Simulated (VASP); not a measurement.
# Lattice constant a of diamond and zinc-blende semiconductors: LDA against PBE

VASP (plane waves, PAW); cells keep the symmetry of their structure type. Static lattice, each level at its own minimum.

Here x stands for PBE a and y for LDA less PBE.

| solid | PBE a (Å) | LDA less PBE (Å) | cut-off (eV) |
|---|---|---|---|
| C | 3.574 | ? | 520 |
| BeS | 4.877 | -0.079 | 520 |
| Si | 5.469 | -0.066 | 520 |
| ZnSe | 5.740 | -0.162 | 520 |
| Ge | 5.761 | -0.135 | 520 |
| CdS | 5.938 | -0.165 | 520 |
| InP | 5.959 | -0.130 | 520 |
| InAs | 6.190 | -0.157 | 520 |
| CdTe | 6.625 | -0.203 | 520 |

Taking a straight line for y over the 8 complete rows: With u = x - 5.8, the rows have u = -0.9230, -0.3310, -0.0600, -0.0390, 0.1380, 0.1590, 0.3900, 0.8250. Means: u 0.019875, y -0.1371. About the means, the sum of products is -0.14059 and the sum of squares of u is 1.8405; the slope is their ratio. Least squares gives y = -0.1356 - 0.07639·u. Residuals (row less fit): -0.0139, 0.0443, -0.0310, -0.0024, -0.0189, 0.0177, 0.0084, -0.0044; standard error 0.0254 (degrees of freedom: 6). The slope is -0.0764 with a standard error of 0.019.

**Question.** Estimate the missing y (x = 3.574); what did the run itself give?

**Answer.** u = -2.2260, so y = -0.1356 - 0.07639 × (-2.2260) = 0.0344 Å. The calculation gives -0.037 Å, 0.0714 Å below the prediction (43.0 % of the range of y in the table). The row lies outside the fitted rows, so this is an extrapolation. From the scatter of the fitted rows alone, a prediction at this place has a standard error of 0.0500 Å, so the miss is 1.4 times that.

CdS is here a metastable form; wurtzite is the usual one. The rows are a random draw from the solids of this series computed here; series whose standard error about the line passes 12 to 30 % of the range of y, or with no trend, aren't shown in this form.
